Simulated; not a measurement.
Start from Co in the hcp (Mg type) structure (space group P6_3/mmc, No. 194; a = 2.494 Å, c = 4.037 Å; ferromagnetic; relaxed with 0.1 eV smearing). Axes: x lies along a and z along c of the hexagonal cell.

Calculations: DFT with PBE, PAW potentials and a 420 eV plane-wave cutoff, no spin-orbit coupling, earlier PAW set.

Perturbation: every lattice vector is stretched by 1.74 %; the atoms relax in the strained cell.

Question: Predict the stress tensor and what it implies for the stiffness.

Answer: Stress of the strained cell less that of the base (GPa, compression positive):
```
   -9.8     0.0     0.0
    0.0    -9.8     0.0
    0.0     0.0    -9.5
```

Then B = −ΔP/(ΔV/V₀) with ΔV/V₀ = 0.0531 gives secant stiffness values (nonlinear terms included at this strain): B (at held cell shape, above the free-shape value) ≈ 183 GPa.

As a check, the harmonic strain energy −½ V₀ Δσ:ε is 17 meV/atom; the computed energy rise is 18 meV/atom.

The ferromagnetic order used here is that of real hcp cobalt. Whether these cells are dynamically stable was not tested.
